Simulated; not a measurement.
## CsPbCl3: band gap against strain

CsPbCl3 (cubic perovskite, Pm-3m, 35.477 Å³/atom and stress up to 0.01 GPa in the relaxed cell, cube axes along x, y and z) under an equal strain ε along all three axes. PBEsol in a plane-wave DFT program (PAW, default set), 420 eV, 6×6×6 Γ-centred mesh, Fermi-Dirac smearing 0.05 eV; ions are relaxed, or left where forces stay under 0.02 eV/Å, within the symmetry of each cell. Gaps are the smallest over the k-mesh and a band path, without spin-orbit coupling; in all rows the valence edge lies at about 1.0 Å⁻¹ from Γ and the conduction edge at about 1.0 Å⁻¹ from Γ.

Here s stands for strain and Eg for gap.

| strain (%) | gap (eV) |
|---|---|
| -1.20 | 1.66 |
| -0.60 | 1.75 |
| 0.00 | 1.83 |
| 0.60 | 1.91 |
| 1.20 | 1.98 |
| 3.00 | ? |

Question: Fit Eg against s with a straight line, and predict the withheld value at s = 3.00.

Answer: Means: s 0, Eg 1.826. About the means, the sum of products is 0.48000 and the sum of squares of s is 3.6000; the slope is their ratio. Least squares gives Eg = 1.826 + 0.1333·s. Residuals (row less fit): -0.006, 0.004, 0.004, 0.004, -0.006; standard error 0.006 (degrees of freedom: 3). Over these rows the gap moves by 13.3 ± 0.3 eV per unit strain, or 4.4 eV per unit of ln V. At the withheld row, Eg = 1.826 + 0.1333 × 3.0 = 2.226 eV. The calculation gives 2.18 eV, 0.046 eV below the prediction (8.8 % of the range of Eg in the table, the withheld row included). The row lies outside the fitted rows, so this is an extrapolation. From the scatter of the fitted rows alone, a prediction at this place has a standard error of 0.012 eV, so the miss is 3.8 times that.

A polynomial of degree 2 through the 10 other runs of the series gives 2.17 there, so most of the miss is curvature that the fit leaves out. Spin-orbit coupling would lower this gap strongly, since it splits the Pb 6p states at the conduction edge. The primitive cell can neither tilt nor turn polar against its symmetry, as such crystals can under strain. CsPbCl3 is here the ideal cubic form; the compound distorts at low or room temperature. Spin-orbit coupling is left out, which can shift this property for CsPbCl3. Rows are the converged runs of the series near zero and its far end; series whose fitted rows scatter by over a few per cent of the range, as at a crossing or softening among them, aren't shown in this form, nor equations of state whose B0' disagrees with the runs' pressures. Most that stay on the fit to the last digits aren't either.
